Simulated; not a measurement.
A computed series for LiCl: response to strain

The reference is LiCl in the rock salt structure (space group Fm-3m, No. 225; a = 5.064 Å).

Strains are applied to the cell and any free atomic positions relax.

Calculations: PBEsol, spin-orbit coupling left out.

Notes on the quantities. energy relative to the base: free energy F.

```csv
variant,gap character,volume per atom,electron mass,energy relative to the base
base,direct at Γ,16.23 Å³,0.46 mₑ (at Γ),0 meV/atom
isotropic strain −3.00 %,"indirect, K–Γ (78 % along) → L",14.82 Å³,"1.1 mₑ along k, 0.31 mₑ across (at L)",+16 meV/atom
isotropic strain −1.00 %,direct at Γ,15.75 Å³,0.46 mₑ (at Γ),…
isotropic strain −0.50 %,direct at Γ,15.99 Å³,0.46 mₑ (at Γ),+0.4 meV/atom
isotropic strain +0.50 %,direct at Γ,16.48 Å³,0.46 mₑ (at Γ),+0.4 meV/atom
isotropic strain +1.00 %,direct at Γ,16.73 Å³,0.46 mₑ (at Γ),…
isotropic strain +1.50 %,direct at Γ,16.98 Å³,0.46 mₑ (at Γ),+3.4 meV/atom
isotropic strain +2.00 %,direct at Γ,17.23 Å³,0.46 mₑ (at Γ),+6.0 meV/atom
isotropic strain +2.50 %,direct at Γ,17.48 Å³,0.46 mₑ (at Γ),…
isotropic strain +3.00 %,direct at Γ,17.74 Å³,0.46 mₑ (at Γ),+13 meV/atom
```

**Question.** Complete the table.

**Answer.** 
- isotropic strain −1.00 %, energy relative to the base: +1.7 meV/atom
- isotropic strain +1.00 %, energy relative to the base: +1.5 meV/atom
- isotropic strain +2.50 %, energy relative to the base: +9.2 meV/atom

Masses are band curvatures over ±0.01 Å⁻¹ around the edge. Along k means along the line from Γ to the band edge. Stability against distortions was not tested.
